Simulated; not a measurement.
A calculation on LaC2 (I4/mmm, No. 139) returned lattice constant a 3.891 Å, lattice parameter c 6.529 Å.

### Question
Which level of theory produced these numbers?
A. PBE-D3(BJ)
B. PBEsol
C. PBE
D. r²SCAN+rVV10

### Answer
B, PBEsol

The others give: PBE-D3(BJ) 3.913 Å, 6.541 Å; r²SCAN+rVV10 3.936 Å, 6.564 Å; PBE 3.952 Å, 6.575 Å.

Unless a cell is named, each level is at its own relaxed cell (PBE 17.11, PBE-D3(BJ) 16.69, PBEsol 16.48, r²SCAN+rVV10 16.95 Å³/atom).

The program's density-functional and Hartree–Fock values are scalar-relativistic unless marked +SOC, with PAW data made under PBE.
